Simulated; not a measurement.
Subject: the formation energy of SrLiH3 (cubic perovskite, Pm-3m) from the elements. Reaction: Sr (fcc) + Li (bcc) + 3/2 H2 (gas) → SrLiH3 (cubic perovskite). Negative: the products are lower in energy. The value is per atom of the solid.

SrLiH3 (cubic perovskite, Pm-3m), 5 atoms in the cell; this is a structure built by hand that this text hasn't matched to a measured one, k-point mesh 10×10×10 on the run's own vectors.
```xyz
5
Lattice="3.8040 0.0000 0.0000 0.0000 3.8040 0.0000 0.0000 0.0000 3.8040" Properties=species:S:1:pos:R:3 pbc="T T T"
Sr     0.0000     0.0000     0.0000
Li     1.9020     1.9020     1.9020
H      1.9020     1.9020     0.0000
H      1.9020     0.0000     1.9020
H      0.0000     1.9020     1.9020
```

Sr (fcc, Fm-3m), 1 atom in the cell, k-point mesh 18×18×18 on the run's own vectors. Conventional cell: a = b = c = 6.039 Å, α = β = γ = 90.00°.

Li (bcc, Im-3m), 1 atom in the cell, k-point mesh 24×24×24 on the run's own vectors. Conventional cell: a = 3.4393 Å, b = 3.4393 Å, c = 3.4393 Å, α = 90.00°, β = 90.00°, γ = 90.00°.

An isolated H2 molecule (singlet) in a box of 11 × 11 × 13 Å.

Plane-wave PAW calculations with the program, its default PAW set, cutoff 420 eV. The structures are at rest with PBE; other levels are single points on them. HSE06 runs on coarser k-point meshes, mended by the PBE difference between the two meshes. Some cells are metallic or hold partly filled levels, where a hybrid on a coarse mesh is less sure. Neutral cells; Fermi-Dirac smearing of at most 0.10 eV in the solids, energies taken to zero width. The lattices are those relaxed with PBE, so at other levels the solids can be strained, which adds to the spread. A dispersion term (D3(BJ), or D4 for r2SCAN) was computed beside these levels and is taken off wherever the name lacks it. No zero-point or thermal terms. Cells are local rest points, mostly with their start's symmetry.

### Question
Predict the value from PBE.

### Answer
-0.51 eV/atom, for Sr (fcc) + Li (bcc) + 3/2 H2 (gas) → SrLiH3 (cubic perovskite).

### Question
List the value at the remaining levels and say how far they part.

### Answer
```
Method  value (eV/atom)  less PBE
------  ---------------  --------
HSE06             -0.56     -0.05
```

The levels span 0.05 eV/atom, from HSE06 (-0.56) to PBE (-0.51).
